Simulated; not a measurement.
## Effective masses and thermopower of monolayer SnS

Here is the system:

```
CELL_PARAMETERS angstrom
      4.20238     0.00000     0.00000
      0.00000     4.44502     0.00000
      0.00000     0.00000    18.86692
ATOMIC_POSITIONS crystal
  Sn 0.75000 0.88465 0.57400
  Sn 0.25000 0.38465 0.42600
  S  0.25000 0.48995 0.56080
  S  0.75000 0.98995 0.43920
```

Level of theory: PBE, rigid bands (plane waves, PAW, scalar-relativistic). Condition of this run: biaxial strain +3 %. How the cell was made: cell and atoms relaxed with PBE, then loaded as said.

```yaml
band_gap: 1.70 eV
electron conductivity mass (300 K, dilute): 0.26 (x), 0.24 (y) mₑ
hole conductivity mass (300 K, dilute): 0.72 (x), 0.45 (y) mₑ
effective density of states N_c (300 K): 5.4e12 cm⁻²
effective density of states N_v (300 K): 1.4e13 cm⁻²
Seebeck coefficient, n-type 1.9e12 cm⁻², 300 K: -262 μV/K
Seebeck coefficient, p-type 1.9e12 cm⁻², 300 K: 359 μV/K
```

Rigid bands; masses and Seebeck coefficients take one relaxation time τ for all states and one kind of carrier; polarons and phonon drag are left out. Spin-orbit coupling is left out; where it splits the top of the valence band, N_v and the p-type Seebeck coefficient come out somewhat high without it.
